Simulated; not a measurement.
Subject: the reaction energy. Reaction: K(BN)4 (P-6m2) + Li (bcc) → Li(BN)4 (P-6m2) + K (bcc). The sign is products less reactants.

Li(BN)4 (P-6m2), 9 atoms in the cell; this is a structure built by hand that this text hasn't matched to a measured one; metallic (partly filled levels) with PBE, k-point mesh 10×12×12 on the run's own vectors.
```xyz
9
Lattice="0.0000 0.0000 3.5522 5.0818 0.0000 0.0000 -2.5409 4.4010 0.0000" Properties=species:S:1:pos:R:3 pbc="T T T"
B      0.0000     1.4934     1.7761
N      1.2666     0.7313     1.7761
B     -1.2476     3.6543     1.7761
N      0.0000     2.9340     1.7761
B      2.5409     1.4670     1.7761
N      3.8152     0.7313     1.7761
B      1.2476     3.6543     1.7761
N      2.5409     2.9385     1.7761
Li     0.0000     0.0000     0.0000
```

K (bcc, Im-3m), 1 atom in the cell, k-point mesh 16×16×16 on the run's own vectors. Conventional cell: a = b = c = 5.2793 Å, α = β = γ = 90.00°.

K(BN)4 (P-6m2), 9 atoms in the cell; this is a structure built by hand that this text hasn't matched to a measured one; metallic (partly filled levels) with PBE, k-point mesh 12×12×6 on the run's own vectors. Relaxed with PBE without dispersion, its BN sheets moved apart from a spacing of 5.5 Å to 8.68 Å: these are nearly loose sheets with K layers between them, not a tightly bound intercalate, and the reaction energy rests on this swollen cell.
```
CELL_PARAMETERS angstrom
      5.02103     0.00000     0.00000
     -2.51051     4.34834     0.00000
      0.00000     0.00000     8.67915
ATOMIC_POSITIONS crystal
  B  0.16677 0.33354 0.50000
  N  0.33327 0.16663 0.50000
  B  0.16677 0.83323 0.50000
  N  0.33333 0.66667 0.50000
  B  0.66667 0.33333 0.50000
  N  0.83337 0.16663 0.50000
  B  0.66646 0.83323 0.50000
  N  0.83337 0.66673 0.50000
  K  0.00000 0.00000 0.00000
```

Li (bcc, Im-3m), 1 atom in the cell, k-point mesh 24×24×24 on the run's own vectors. Conventional cell: a = b = c = 3.439 Å, α = β = γ = 90.00°.

All numbers come from an electronic-structure code, plane waves with PAW, the program's default PAW set, cutoff 420 eV, 500 eV for r2SCAN. The structures are at rest with PBE; other levels are single points on them. Neutral cells; Fermi-Dirac smearing of at most 0.10 eV in the solids, energies taken to zero width. The lattices are those relaxed with PBE, so at other levels the solids can be strained, which adds to the spread. A dispersion term (D3(BJ), or D4 for r2SCAN) was computed beside these levels and is taken off wherever the name lacks it. Static lattices, no vibrational contributions. Cells are local rest points, mostly with their start's symmetry.

Q: Give the value at the level PBE.

A: 1.15 eV, for K(BN)4 (P-6m2) + Li (bcc) → Li(BN)4 (P-6m2) + K (bcc).

Q: What do the other levels give, and how wide is the spread?

A: 
| Method | value (eV) | less PBE |
|---|---|---|
| r2SCAN | 1.16 | 0.01 |

The levels span only 0.01 eV, too little to tell them apart.
